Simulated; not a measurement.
Pressure series in AlN

Start from AlN in the rock salt structure (space group Fm-3m, No. 225; a = 4.0706 Å; a model cell, its experimental status unchecked).

Cell and atoms are relaxed at each pressure.

Level of theory: PBE, no spin-orbit coupling.

Notes on the quantities. enthalpy: H = E + PV relative to the base's energy.

```csv
change,width of the top valence band,electron mass,smallest direct gap,enthalpy
base,3.85 eV,"0.58 mₑ along k, 0.33 mₑ across (at X)",5.38 eV,–
pressure −2 GPa,3.83 eV,"0.57 mₑ along k, 0.33 mₑ across (at X)",5.27 eV,-0.11 eV/atom
pressure −1 GPa,3.84 eV,"0.58 mₑ along k, 0.33 mₑ across (at X)",5.32 eV,-0.05 eV/atom
pressure 0.3 GPa,3.86 eV,"0.58 mₑ along k, 0.33 mₑ across (at X)",5.40 eV,+0.02 eV/atom
pressure 0.7 GPa,3.86 eV,"0.58 mₑ along k, 0.33 mₑ across (at X)",5.42 eV,+0.04 eV/atom
pressure 1.5 GPa,3.87 eV,"0.58 mₑ along k, 0.33 mₑ across (at X)",5.46 eV,+0.08 eV/atom
pressure 3 GPa,3.88 eV,"0.58 mₑ along k, 0.33 mₑ across (at X)",5.54 eV,+0.16 eV/atom
pressure 5 GPa,3.90 eV,"0.58 mₑ along k, 0.34 mₑ across (at X)",5.65 eV,+0.26 eV/atom
pressure 7.5 GPa,3.93 eV,"0.58 mₑ along k, 0.34 mₑ across (at X)",5.78 eV,+0.39 eV/atom
pressure 10 GPa,3.95 eV,"0.58 mₑ along k, 0.34 mₑ across (at X)",5.91 eV,+0.52 eV/atom
```

Load acts through the strain it causes; cell and atoms are relaxed under it. Masses are band curvatures over ±0.01 Å⁻¹ around the edge. Along k means along the line from Γ to the band edge. Whether these cells are dynamically stable was not tested. Competing high-pressure phases were not computed. The base started in Pnma and relaxed to Fm-3m at this level. This is not the structure that AlN has at room temperature and ambient pressure.
